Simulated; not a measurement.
Start from TaN in the rock salt structure (space group Fm-3m, No. 225; a = 4.416 Å; relaxed with 0.1 eV smearing). Axes: x, y, z lie along the cube axes.

Structures relaxed with DFT with PBE, PAW potentials and a 420 eV plane-wave cutoff, no spin-orbit coupling, earlier PAW set.

Base:

Simulated powder pattern, Mo Kα, λ = 0.71073 Å (kinematic, ideal powder, no thermal factors, no anomalous dispersion; the 14 strongest lines at most, above 2 %, up to 2θ = 40°):

```csv
2θ (°),I/Imax (%),hkl
16.02,100,(111)
18.52,69,(200)
26.31,52,(220)
30.96,52,(311)
32.37,18,(222)
37.55,8.6,(400)
```

After one change:

Simulated powder pattern, Mo Kα, λ = 0.71073 Å (kinematic, ideal powder, no thermal factors, no anomalous dispersion; the 14 strongest lines at most, above 2 %, up to 2θ = 40°):

| 2θ (°) | I/Imax (%) |
|---|---|
| 15.75 | 100 |
| 15.92 | 97 |
| 15.94 | 97 |
| 16.14 | 94 |
| 18.22 | 93 |
| 18.44 | 90 |
| 18.61 | 88 |
| 25.78 | 35 |
| 25.92 | 35 |
| 26.29 | 67 |
| 26.33 | 33 |
| 26.39 | 33 |
| 30.91 | 33 |
| 31.80 | 19 |

Which of these changes matches the shifts?
A. uniaxial strain ε_zz = −0.54 %
B. uniaxial strain ε_zz = −1.31 %
C. strain tensor (xx, yy, zz, yz, xz, xy) = (+0.46, +1.68, −0.45, −0.88, +0.05, +0.97) %
D. tensor shear ε_xy = −1.25 %

C, strain tensor (xx, yy, zz, yz, xz, xy) = (+0.46, +1.68, −0.45, −0.88, +0.05, +0.97) %. Its volume per atom is 10.95 Å³ against 10.77 Å³, and its space group is P-1 (No. 2).

Stability against distortions was not tested. All final runs are without spin polarisation. This is not the structure that TaN has at room temperature and ambient pressure.
